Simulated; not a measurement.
We look at the surface energy of the Mg(0001) slab, the mean of its two faces. Reaction: 7 Mg (hcp) → cell A.

Cell A: a slab of Mg (hcp, P6₃/mmc) cut along (0001), 7 atoms, hexagonal cell of 3.19 Å (8.8 Å²), symmetry P-6m2, 15.6 Å thick under 16 Å of vacuum, in-plane vectors held at the crystal's; planes from bottom to top: Mg × 7; all atoms within 0.5 Å of the crystal's sites, so no reconstruction; spin state with PBE: run without spin, k-point mesh 16×16×1.
```
Mg
1.0
    3.19498     0.00000     0.00000
    1.59749     2.76694     0.00000
    0.00000     0.00000    31.61856
Mg
7
Cartesian
  0.00000   0.00000   7.98761
  3.19498   1.84462  10.61956
  0.00000   0.00000  13.22241
  3.19498   1.84462  15.80928
  0.00000   0.00000  18.39615
  3.19498   1.84462  20.99900
  0.00000   0.00000  23.63095
```

Reference: Mg (hcp, P6₃/mmc), 2 atoms in the cell, a perfect crystal on lattice vectors that match the other cells', k-point mesh 16×16×9 on the run's own vectors.

All numbers come from an electronic-structure code, plane waves with PAW, its PAW set soft_1, cutoff 420 eV. The structures are at rest with PBE, within the held lattices; other levels are single points on them. Neutral cells; Fermi-Dirac smearing of at most 0.10 eV in the solids, energies taken to zero width. The lattices are those relaxed with PBE, so at other levels the solids can be strained, which adds to the spread. A dispersion term (D3(BJ), or D4 for r2SCAN) was computed beside these levels and is taken off wherever the name lacks it. Static lattices, no vibrational contributions. Cells are local rest points, mostly with their start's symmetry. Values are for these cell sizes.

Task: What is the computed value (PBE)?

Result: 0.53 J/m², for 7 Mg (hcp) → cell A.

Task: How does the value move with the functional?

Result: 
```
Level       value (J/m²)  less PBE
----------  ------------  --------
PBE+D3(BJ)          0.76      0.23
```

The levels span 0.23 J/m², from PBE (0.53) to PBE+D3(BJ) (0.76).
